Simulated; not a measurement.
Consider CaO in the rock salt structure (space group Fm-3m, No. 225).

```
CaO
1.0
    0.00000     2.38356     2.38356
    2.38356     0.00000     2.38356
    2.38356     2.38356     0.00000
Ca O
1 1
Direct
  0.00000   0.00000   0.00000
  0.50000   0.50000   0.50000
```

Cartesian axes are those of the cell as printed.

Level of theory: PBEsol, without spin-orbit coupling.

Strains are applied to the cell and any free atomic positions relax.

One change was made to it. Results:

```tsv
quantity	base	after
energy relative to the base (free energy F)	0 meV/atom	+1.7 meV/atom
valence-band top at Γ (three highest levels, from the VBM)	0.00, 0.00, 0.00 eV	0.00, -0.04, -0.08 eV
```

Task: Name the change that was made.
A. tensor shear ε_xy = +0.57 %
B. tensor shear ε_xy = +1.14 %
C. tensor shear ε_xy = +0.29 %
D. tensor shear ε_xy = +2.00 %
E. tensor shear ε_xy = +1.71 %

Result: B, tensor shear ε_xy = +1.14 %. For comparison, the energy relative to the base in the other runs: tensor shear ε_xy = +0.57 % gives +0.4 meV/atom; tensor shear ε_xy = +1.71 % gives +3.8 meV/atom; tensor shear ε_xy = +0.29 % gives +0.1 meV/atom; tensor shear ε_xy = +2.00 % gives +5.2 meV/atom.

The levels and masses belong to the bands next to the band gap. No phonon test of stability was made.
